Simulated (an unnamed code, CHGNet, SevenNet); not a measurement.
**LiNbO3 (R-3c, No. 167; start mp-552588; high-temperature phase): volume per atom by level of theory**

No measured value is used here.

```json
[
 {"level (code)": "CHGNet 0.3.0 (CHGNet)", "value (Å³/atom)": "11.16"},
 {"level (code)": "SevenNet-0 (SevenNet)", "value (Å³/atom)": "11.15"},
 {"level (code)": "SevenNet-l3i5 (SevenNet)", "value (Å³/atom)": "11.15"},
 {"level (code)": "LDA (unnamed code)", "value (Å³/atom)": "10.28"},
 {"level (code)": "PBEsol (unnamed code)", "value (Å³/atom)": "(withheld)"}
]
```

### Question
Complete the blanks.

### Answer

- PBEsol (unnamed code), value (Å³/atom): 10.58

CHGNet 0.3.0, SevenNet-0, SevenNet-l3i5, LDA, PBEsol: the relaxation could not lower the start's symmetry, so the cell can be a saddle point above a distorted one. The unnamed code's density-functional and Hartree–Fock values are scalar-relativistic unless marked +SOC, with PAW data made under PBE.

Machine-learned potentials (CHGNet 0.3.0, SevenNet-0, SevenNet-l3i5) are trained on DFT data, which may include these solids.

A start named mp-… is a Materials Project structure, which can be a computed phase never made.
